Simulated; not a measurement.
Functionals compared on N on the 1x1 (110) surface of 3C silicon carbide (cut with top plane C + Si), one in a 2x2 cell, started at the site 'over Si at depth 1.5 Å', in the program (plane waves, PAW). The structure was relaxed with PBE; the other rows are single points on it, each with its references at the same level. Cutoff 420 eV (500 eV for r2SCAN).

Set-up: 49 atoms, 7.7 Å thick at the start under the adsorbate (thin: gaps and levels are the slab's own); mesh 3x3x1; 0.01 eV smearing; dipole correction on; 24 atoms held, the rest relaxed; start symmetry kept, larger cells not searched; spin-polarised, ending with about 1.0 μB a cell; orders that need a larger cell were not tried, no spin-orbit, no U, no dispersion correction. At the end it is bonded to C + 2 Si. In PBE this state lies 0.08 eV over the lowest of the starts that converged ('top C'). These notes are the PBE run's. r2SCAN: The program's check for a lower electronic state was not made. Adsorption energies are against ½ N2(g). A negative adsorption energy means that the adsorbate is more stable on the surface than in its reference.

```json
[
 {"functional": "PBE", "adsorption energy (eV)": "0.80", "magnetic moment of the cell (μB)": "1.00", "rough cost of the single point": "–"},
 {"functional": "RPBE", "adsorption energy (eV)": "(withheld)", "magnetic moment of the cell (μB)": "1.00", "rough cost of the single point": "roughly 7 core-minutes"},
 {"functional": "r2SCAN", "adsorption energy (eV)": "0.86", "magnetic moment of the cell (μB)": "1.00", "rough cost of the single point": "roughly 10 core-minutes"}
]
```

### Question
What belongs in the gaps?

### Answer

- RPBE, adsorption energy (eV): 0.96

The program is a quantum-chemistry and plane-wave code.
